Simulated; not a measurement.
**Response to strain and stress in Ga2S3**

The reference is Ga₂S₃ (space group P-3m1, No. 164; a = 3.537 Å, c = 9.226 Å). Axes: x lies along a and z along c of the hexagonal cell.

Atoms relax in every strained cell; under biaxial strain the out-of-plane vector relaxes, under stress the whole cell.

Level of theory: r2SCAN (PAW, spin-orbit coupling left out).

Only one of these changes the space group of the base. Which?
(A) tensor shear ε_yz = +0.63 %
(B) biaxial strain +4.08 %, plane normal [001]
(C) biaxial strain −4.75 %, plane normal [001]
(D) biaxial strain −1.46 %, plane normal [001]
(E) biaxial strain +4.00 %, plane normal [001]

A, tensor shear ε_yz = +0.63 %. Computed: biaxial strain +4.08 %, plane normal [001]: P-3m1 (No. 164); biaxial strain −4.75 %, plane normal [001]: P-3m1 (No. 164); biaxial strain +4.00 %, plane normal [001]: P-3m1 (No. 164); biaxial strain −1.46 %, plane normal [001]: P-3m1 (No. 164); tensor shear ε_yz = +0.63 %: C2/m (No. 12)

No symmetry-breaking start was tried, so stability is untested. The cell may lie outside the range where this phase exists. The base is a generated model structure; Ga2S3 need not exist in this form.
